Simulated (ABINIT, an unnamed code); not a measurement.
An ABINIT input for a self-consistent single point of CaTiS2 (P-3m1, 4 atoms in the cell) (DFT, PBEsol, plane waves, PAW (JTH v2.0 PBE PAW, files made for PBE)):

```
# CaTiS2, JTH v2.0 PBE PAW
pp_dirpath "./"
pseudos "Ca.GGA_PBE-JTH.xml, Ti.GGA_PBE-JTH.xml, S.GGA_PBE-JTH.xml"
acell 3.6451400922 3.6451400922 6.5415000000 Angstrom
rprim
         1.0000000000   -0.0000000059    0.0000000000
        -0.4999999949    0.8660254067    0.0000000000
         0.0000000000    0.0000000000    1.0000000000
natom 4
ntypat 3
znucl 20 22 16
typat 1 2 3 3
xred
         0.0000000000    0.0000000000    0.5000000000
         0.0000000000    0.0000000000    0.0000000000
         0.3333333333    0.6666666667    0.7803400000
         0.6666666667    0.3333333333    0.2196600000
ecut 30
pawecutdg 60
pawxcdev 0
ixc -116133
occopt 3
tsmear 0.1 eV
nband 23
kptopt 1
ngkpt 7 7 4
nshiftk 1
shiftk 0 0 0
nstep 80
toldfe 1.0e-09
prtwf 0
prtden 0
enunit 2
```

**Question.** Write the same calculation as an input for the unnamed code.

**Answer.** This is the input that was run; spellings and numerical settings could be chosen otherwise.

Unnamed-code input:
```yaml
crystal:
  lattice:
    - [3.645140, 0.000000, 0.000000]
    - [-1.822570, 3.156784, 0.000000]
    - [0.000000, 0.000000, 6.541500]
  atoms:
    - { symbol: Ca, position_ang: [0.000000, 0.000000, 3.270750] }
    - { symbol: Ti, position_ang: [0.000000, 0.000000, 0.000000] }
    - { symbol: S, position_ang: [-0.000002, 2.104524, 5.104594] }
    - { symbol: S, position_ang: [1.822572, 1.052260, 1.436906] }
basis:
  ecutwfc: 420.0 eV
kpoints:
  mp_grid:
    grid: [7, 7, 4]
hamiltonian:
  xc: pbesol
  pseudopotentials:
    paw: { folder: ./paw }
    kind: paw
scf:
  occupations:
    method: fermi_dirac
    width: 0.1 eV
output:
  forces: true
  eigenvalues: true
  stress: true
```

Basis settings and potentials, where a program has them, do not carry over. This input uses DFT, PBEsol, plane waves, PAW files made with PBE.

The starting cell comes from a database of computed structures (which also holds hypothetical and non-ambient phases and stackings), without a prior relaxation at this level.
